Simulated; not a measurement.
ScCl3 (R-3, No. 148)

Computed with r²SCAN+rVV10 (PAW).

Numerical settings: plane-wave cutoff 500 eV, 6×6×6 k mesh, Fermi–Dirac smearing 0.05 eV, scalar-relativistic PAW data made under PBE.

Cell: relaxed at this level.

* **volume per atom**: 25.56 Å³/atom
* **equilibrium lattice constant a**: 6.347 Å
* **lattice parameter c**: 17.581 Å

The computed numbers hold no vibrational or temperature effects.

It cost about 4 core-minutes (a rough figure) of CPU time.
